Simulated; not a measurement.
**SnTe: response to strain**

Take SnTe in the rock salt structure (space group Fm-3m, No. 225; a = 6.409 Å) as the base. Axes: x, y, z lie along the cube axes.

Strains are applied to the cell and any free atomic positions relax.

Method: PBE, PAW, cutoff 420 eV, spin-orbit coupling left out.

Candidates:
(a) uniaxial strain ε_zz = +0.50 %
(b) uniaxial strain ε_zz = +2.00 %
(c) uniaxial strain ε_zz = −2.00 %

Notes on the quantities. energy relative to the base: free energy F.

Task: Order them by energy relative to the base, lowest first.

Result: (a) uniaxial strain ε_zz = +0.50 % (+0.3 meV/atom), (b) uniaxial strain ε_zz = +2.00 % (+4.3 meV/atom), (c) uniaxial strain ε_zz = −2.00 % (+5.2 meV/atom)

Stability against distortions was not tested. The final runs are not spin-polarised.
